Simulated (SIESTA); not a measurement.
# How a calculation on Sb2S3 (Pnma, 20 atoms in the cell) responds to its settings

```
CELL_PARAMETERS angstrom
     11.92520     0.00000     0.00000
      0.00000     3.88548     0.00000
      0.00000     0.00000    11.48763
ATOMIC_POSITIONS crystal
  Sb 0.85735 0.75000 0.46558
  Sb 0.14265 0.25000 0.53442
  Sb 0.64265 0.25000 0.96558
  Sb 0.35735 0.75000 0.03442
  Sb 0.96694 0.25000 0.17308
  Sb 0.03306 0.75000 0.82692
  Sb 0.53306 0.75000 0.67308
  Sb 0.46694 0.25000 0.32692
  S  0.87593 0.75000 0.06147
  S  0.12407 0.25000 0.93853
  S  0.62407 0.25000 0.56147
  S  0.37593 0.75000 0.43853
  S  0.04854 0.75000 0.37923
  S  0.95146 0.25000 0.62077
  S  0.45146 0.25000 0.87923
  S  0.54854 0.75000 0.12077
  S  0.30025 0.25000 0.18855
  S  0.69975 0.75000 0.81145
  S  0.19975 0.75000 0.68855
  S  0.80025 0.25000 0.31145
```

Base run A: GGA PBE, numerical atomic orbitals TZP, PseudoDojo PBE standard norm-conserving potentials (rewritten from UPF to PSML) in SIESTA, self-consistent single point.

Its settings: XC.functional = GGA; XC.authors = PBE; potentials = PseudoDojo PBE standard; PAO.BasisSize = TZP; PAO.EnergyShift = 0.01 Ry; MeshCutoff = 300 Ry; kgrid.MonkhorstPack = 1 3 1; OccupationFunction = FD; ElectronicTemperature = 0.01 eV; MaxSCFIterations = 150; SCF.Mixer.Method = Pulay; SCF.Mixer.Weight = 0.1; SCF.Mixer.History = 8; SCF.DM.Tolerance = 1.0E-04.

The starting cell comes from a database of computed structures (which also holds hypothetical and non-ambient phases and stackings), without a prior relaxation at this level. Its lattice was rescaled by a random factor within 2.5 % of one. Values carry the incompleteness of an atom-centred basis. A gap is left out here, as mesh or smearing make it unsure.

ΔF is the free energy per atom less that of run A. 

```
run           kgrid.MonkhorstPack  ΔF (meV/atom)  pressure (GPa)  largest force (eV/Å)  k-points
---  ----------------------------  -------------  --------------  --------------------  --------
A                           1 3 1           0.00           -0.30                 0.461         2
B                           1 1 1         1198.9            8.86                 0.538         1
C    1 1 1 shifted by 0.5 0.5 0.5        -1065.7           -8.33                 0.763         1
D                           1 2 1           72.9            0.58                 0.425         2
E    1 2 1 shifted by 0.5 0.5 0.5          -56.5           -0.90                 0.571         1
F    1 3 1 shifted by 0.5 0.5 0.5           -4.1           -0.29                 0.563         2
G    1 3 1 shifted by 0.0 0.0 0.5           -6.2           -0.33                 0.510         2
```

Run D against A: The free energy goes up by 72.9 meV/atom, the pressure goes from -0.30 to 0.58 GPa and the largest force goes from 0.461 to 0.425 eV/Å.

Run C against A: The free energy falls by 1.07 eV/atom, the pressure goes from -0.30 to -8.33 GPa and the largest force goes from 0.461 to 0.763 eV/Å.
